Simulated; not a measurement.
Input for Pt-slab alone, frozen as in the stack:

Input:
```yaml
crystal:
  lattice:
    - [2.667518936, 0.0, 0.0]
    - [-1.333759468, 2.310139164, 0.0]
    - [0.0, 0.0, 33.462]
  atoms:
    - { symbol: Pt, position: [0.0, 0.0, 0.524947409] }
    - { symbol: Pt, position: [0.333333333, 0.666666667, 0.596618814] }
    - { symbol: Pt, position: [0.666666667, 0.333333333, 0.66797771] }
    - { symbol: Pt, position: [0.0, 0.0, 0.739856037] }
  symmetry: { detect: true }
basis:
  ecutwfc: 500
  ecutrho_ratio: 4
  xc_grid: 4
kpoints:
  mp_grid: { grid: [18, 18, 1] }
hamiltonian:
  xc: r2scan
  dispersion: none
  pseudopotentials: { kind: paw }
scf:
  n_extra_bands: 18
  occupations: { method: fermi_dirac, width: 0.05 }
  convergence: { dr2_threshold: 0.000000001 }
output:
  eigenvalues: true
efield:
  axis: 3
  dipole_correction: true
```

Calculation: r2SCAN (plane waves to 500 eV, PAW). No spin–orbit coupling. Its k-point mesh 18×18×1, Fermi–Dirac width 0.05 eV. A dipole correction is on.

Problem. What does the end of the output print (band table and long remarks left out, numbers rounded to eight decimals)?

Solution. 
```
SCF converged after 16 iterations
an eigenvalue changed by more than its tolerance at an iteration that met the thresholds in force, so the SCF went on 2 times, its first undamped step at …
Free energy (F): -50145.886204 eV
Harris-Foulkes:  -50145.886204 eV  (|F-HF|=2.11e-10)
Internal energy: -50145.837764 eV  (E = F + TS)
E sigma→0 (E₀):  -50145.861984 eV
Entropy (-TS):   -0.048440 eV (-12.110 meV/atom)
Fermi energy:    2.609536 eV
Dipole field:    D = -0.000128 V/Å  (p = -0.000146 e·Å, saw-weighted, corrected)
Work function:   Φ+ = 5.8186 eV   Φ− = 5.8143 eV
Levels:          The Fermi level and band energies are counted from a zero that moves with the ramp; work functions are not
--- Per-component energies (eV) ---
  E_band       = -2050.603596
  E_kinetic    = 2554.724873
  E_local      = -225847.929824  (includes V_loc(G=0)·N_el)
  E_nonlocal   = 808.764287
  E_hartree    = 111445.302475
  E_xc         = -1000.785875
  E_vxc        = -1350.978031  (∫ρ·V_xc dr)
  E_paw        = -37920.393509  (= ΣΔE_a)
  E_vpaw       = -1192.400635  (= ΣTr[D̂ρ^β])
  E_aug_tail   = 0.000599  (compensation charges beyond the density's cutoff)
  E_vtau       = 86.609959  (kinetic-family band-sum trace: ∫τ·v_τ [+ j·A + Jᵃ·Aᵃ] dr)
  E_efield     = 0.000000  (sawtooth field / dipole correction)
  E_vefield    = -0.000016  (∫n·V_field dr)
  E_ewald      = 99815.405187
  E_core_change = -0.925978  (= ΣΔE_core)
  E_smearing   = -0.048440  (= −TS)
  E_closure    = 0.000000  (closes the sum)
  Σ components = -50145.886204   (vs F -50145.886204, Δ=0.00e0)
```

Cost: around 50 core-seconds (rough).
